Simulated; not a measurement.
Base system: PbF2 in the fluorite structure (space group Fm-3m, No. 225; a = 5.899 Å). Axes: x, y, z lie along the cube axes.

Computed with PBEsol (plane waves to 420 eV, PAW, no spin-orbit coupling).

The change: biaxial strain +1.67 %, plane normal [111], relaxed out of plane (Cartesian); in-plane vectors clamped, the third vector and the atoms free.

Task: Predict the new energy relative to the base.

Result: The energy goes up by 2.8 meV/atom.

Task: Predict the new electron mass.

Result: The electron mass amounts to 2.9 mₑ along k, 0.49 mₑ across (at X).

With Pb present, leaving out spin-orbit coupling can change the band edges. The levels and masses belong to the bands next to the band gap. Masses are band curvatures over ±0.01 Å⁻¹ around the edge. Along k means along the line from Γ to the band edge. No phonon test of stability was made.

The program is a quantum-chemistry and plane-wave code.
